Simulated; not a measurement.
Consider the formation energy of RbCaH3 (Imma) from the elements. Reaction: Rb (bcc) + Ca (fcc) + 3/2 H2 (gas) → RbCaH3 (Imma). A negative value means that the right-hand side lies lower. The value is per atom of the solid.

RbCaH3 (Imma), 20 atoms in the cell; this is all but the cubic perovskite (Pm-3m), and the label Imma rests on minute tilts of the octahedra; the structure was built by hand, and this text hasn't matched it to a measured one, k-point mesh 6×6×4 on the run's own vectors.
```
CaRbH3
1.0
    0.00000     0.00000     6.41275
    6.41711     0.00000     0.00000
    0.00000     9.07437     0.00000
Rb Ca H
4 4 12
Cartesian
 -0.00115   2.26859  -0.00008
  6.41826   6.80577   6.41283
  3.20971   6.80577   3.20629
  3.20741   2.26859   3.20646
  3.20856   4.53718   0.00000
  0.00000   4.53718   3.20638
  0.00000   0.00000   3.20638
  3.20856   0.00000   0.00000
  4.81374   0.01344   1.60170
  1.60337   9.06092   4.81105
  4.81193   9.06092   4.80808
  1.60518   0.01344   1.60467
  1.60518   4.52374   1.60467
  4.81193   4.55063   4.80808
  1.60337   4.55063   4.81105
  4.81374   4.52374   1.60170
  6.41676   2.26859   3.22197
  0.00035   6.80577   3.19078
  3.20890   6.80577   0.01559
  3.20821   2.26859   6.39716
```

Rb (bcc, Im-3m), 1 atom in the cell, k-point mesh 16×16×16 on the run's own vectors. Conventional cell: a = b = c = 5.6684 Å, α = β = γ = 90.00°.

Ca (fcc, Fm-3m), 1 atom in the cell, k-point mesh 18×18×18 on the run's own vectors. Conventional cell: a = b = c = 5.5264 Å, α = β = γ = 90.00°.

An isolated H2 molecule (singlet) in a box of 11 × 11 × 13 Å.

Computed with an electronic-structure code (plane waves, PAW), the program's default PAW set, cutoff 500 eV. The structures are at rest with PBE; other levels are single points on them. Neutral cells; Fermi-Dirac smearing of at most 0.10 eV in the solids, energies taken to zero width. The lattices are those relaxed with PBE, so at other levels the solids can be strained. Larger cells are relaxed on a coarser mesh till forces fall under 0.03 eV/Å, which some starts already meet. A dispersion term (D3(BJ), or D4 for r2SCAN) was computed beside these levels and is taken off wherever the name lacks it. Nuclei at rest; no vibrational terms. No structure search was made; lower ones may exist.

### Question
Predict the value from r2SCAN.

### Answer
-0.50 eV/atom, for Rb (bcc) + Ca (fcc) + 3/2 H2 (gas) → RbCaH3 (Imma).

The program is a quantum-chemistry and plane-wave code.
